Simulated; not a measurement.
Start of a relaxation of WS2 on WS2 (WS2 trigonal-prismatic (1H); facing S atop S, which symmetry holds and which is mostly a maximum against sliding):

```xyz
6
Lattice="3.1594 0.0000 0.0000 -1.5797 2.7361 0.0000 0.0000 0.0000 27.3800" Properties=species:S:1:pos:R:3 pbc="T T T"
S      1.5797     0.9120     9.0000
W      0.0000     1.8241    10.5700
S      1.5797     0.9120    12.1400
S      1.5797     0.9120    15.2400
W      0.0000     1.8241    16.8100
S      1.5797     0.9120    18.3800
```

These are PBE+D3(BJ) (plane waves to 420 eV, PAW) values and carry that method's errors. Spin–orbit coupling is left out. Its k-point mesh 12×12×1, Fermi–Dirac width 0.01 eV. A dipole correction is on.

Held fixed: the whole cell; free forces relaxed under 0.012 eV/Å.

Q: What does it relax into, and how much energy is released?

A: The energy falls by 0.064 eV, and the end has space group P-6m2, which the start had and the run cannot lower; the largest move of an atom within the cell is 0.218 Å (S6).

```xyz
6
Lattice="3.1594 0.0000 0.0000 -1.5797 2.7361 0.0000 0.0000 0.0000 27.3800" Properties=species:S:1:pos:R:3 pbc="T T T"
S      1.5797     0.9120     8.7819
W      0.0000     1.8241    10.3580
S      1.5797     0.9120    11.9323
S      1.5797     0.9120    15.4477
W      0.0000     1.8241    17.0220
S      1.5797     0.9120    18.5981
```
